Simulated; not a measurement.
Consider a (11-20) superlattice of 7 layers of GaAs and 7 of InP (both in the wurtzite type), in-plane lattice that of InP; the cell holds Ga14As14In14P14 (GaAs and InP held in this type, which need not be the stable form). Offsets are the edge of InP less that of GaAs.

Levels used, each named beside its values: PBE (plane waves to 420 eV, PAW); HSE06 (plane waves to 420 eV, PAW). Geometries and values that name no level are of the first. Spin–orbit coupling is left out; PBE gaps are too small against experiment. Its k-point mesh 4×5×1, Fermi–Dirac width 0.01 eV. HSE06 ran on meshes of its own (3×3×1, 3×3×5); its edges and gaps are taken over the mesh and over extra points off it, mostly where PBE has its edges.

Predict its period, gap and band alignment.


- period = 28.66 Å
- in-plane lattice vector = 7.286 Å
- strain of bulk GaAs held on this lattice, in plane and along the normal = +3.89 and +3.41 %, then -1.51 %
- PBE gap of the superlattice over the mesh and listed points off it = under 0.05 eV, a closing that PBE's small gaps can cause
- HSE06 gap of the superlattice over the mesh and listed points off it = 0.74 eV
- valence offset with the HSE06 line-up = -0.50 eV
- conduction offset with the HSE06 line-up = +0.47 eV
